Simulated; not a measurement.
A relaxation of the atoms of YSF (P4/nmm, lowered to P4mm at the start by one moved atom; 6 atoms in the cell) with the program.

Level of theory: LDA (PW92), default PAW files made with PBE (plane waves).

The change in words: one atom moved by 0.15 angstrom; relax: default → atoms; relax.f_tol: default → 0.001 eV/Å. Reference geometry:
```
YSF
1.0
    3.79185     0.00000     0.00000
    0.00000     3.79185     0.00000
    0.00000     0.00000     6.86080
Y S F
2 2 2
Direct
  0.00000   0.50000   0.22723
  0.50000   0.00000   0.77277
  0.00000   0.50000   0.64557
  0.50000   0.00000   0.35443
  0.00000   0.00000   0.00000
  0.50000   0.50000   0.00000
```

Reference input (self-consistent single point, DFT, LDA (PW92), plane waves, default PAW files made with PBE): basis.ecutwfc = 30.9 Ry; kpoints.mp_grid.grid = 7 7 4; hamiltonian.xc = lda; hamiltonian.pseudopotentials = {kind: paw} (the program's default PAW files); scf.occupations.method = fixed. This run's input differs from it in these lines:

```diff
@@ -7,3 +7,3 @@
   atoms:
-    - { symbol: Y, position: [0.000000, 0.500000, 0.227230] }
+    - { symbol: Y, position: [0.000000, 0.500000, 0.249093] }
     - { symbol: Y, position: [0.500000, 0.000000, 0.772770] }
@@ -22,2 +22,4 @@
   occupations: { method: fixed }
+relax:
+  f_tol: 0.001
 output:
```

Log, with long lists cut:

```
   [... SCF lines of the steps left out ...]
relax step   1: F+E_penalty+E_count = -10830.69843677 eV  Δ(F+E_penalty+E_count) = +0.000e0 eV  max|allowed force component| = 1.424e0 eV/Å  Δτ_max = 0.0000 Å  (7 SCF iters, dr2 threshold 1.00e-7 eV, accepted)
relax step   2: F+E_penalty+E_count = -10830.72175532 eV  Δ(F+E_penalty+E_count) = -2.332e-2 eV  max|allowed force component| = 1.171e0 eV/Å  Δτ_max = 0.1947 Å  (6 SCF iters, dr2 threshold 1.00e-4 eV, accepted)
relax step   3: F+E_penalty+E_count = -10830.81179063 eV  Δ(F+E_penalty+E_count) = -9.004e-2 eV  max|allowed force component| = 2.327e-1 eV/Å  Δτ_max = 0.0785 Å  (5 SCF iters, dr2 threshold 8.57e-5 eV, accepted)
relax step   4: F+E_penalty+E_count = -10830.82219822 eV  Δ(F+E_penalty+E_count) = -1.041e-2 eV  max|allowed force component| = 3.318e-2 eV/Å  Δτ_max = 0.0283 Å  (5 SCF iters, dr2 threshold 3.39e-6 eV, accepted)
relax step   5: F+E_penalty+E_count = -10830.82237833 eV  Δ(F+E_penalty+E_count) = -1.801e-4 eV  max|allowed force component| = 7.645e-4 eV/Å  Δτ_max = 0.0046 Å  (5 SCF iters, dr2 threshold 6.88e-8 eV, accepted)
relax step   6: F+E_penalty+E_count = -10830.82237833 eV  Δ(F+E_penalty+E_count) = -2.201e-9 eV  max|allowed force component| = 7.780e-4 eV/Å  Δτ_max = 0.0000 Å  (4 SCF iters, accepted)
the relaxation is at rest under the 8 symmetry operations that the run kept from its start: a minimum is not shown …
Stability not checked: this state was not tested for a lower state beside it, because too few of the mixer's solves of this state at the end of the SCF gave a …
Free energy (F): -10830.822378 eV
Internal energy: -10830.822378 eV  (E = F + TS)
E sigma→0 (E₀):  -10830.822378 eV
Fermi energy:    9.178247 eV
--- Forces (eV/Å), atoms counted from 1 ---
  atom   1  Y     -0.00000000    -0.00000000     0.00067448
  atom   2  Y      0.00000000     0.00000000    -0.00076996
   [... lines left out ...]
    - { symbol: S, position: [1.1289518102347908e-18, 0.49999999999999994, 0.6487814702127465] }
    - { symbol: S, position: [0.49999999999999994, -2.941658966717541e-33, 0.3585040501530694] }
    - { symbol: F, position: [1.280941724246024e-18, -1.1385701612187314e-33, 0.003643827977763435] }
    - { symbol: F, position: [0.49999999999999994, 0.49999999999999994, 0.003643827977763435] }
```

The run converged. 

Summary of the result:
```
Quantity                                                  Result
------------------------------------------------  --------------
Free energy E − TS (on the zero of these files)   -10830.8224 eV
Top of the valence band (on the code's own zero)         9.18 eV
Gap on the k-point mesh                                  1.22 eV
Pressure                                               -7.80 GPa
Relaxation steps                                               6
```

The starting cell comes from a database of computed structures (which also holds hypothetical and non-ambient phases and stackings), without a prior relaxation at this level. Its lattice was rescaled by up to half a per cent. For this run, on top of that: one atom moved by 0.15 angstrom. The relaxation keeps the symmetry of its start, so its end need not be a minimum. The program's pressure includes its estimate of the finite-basis (Pulay) stress.

Keys are those of the program.
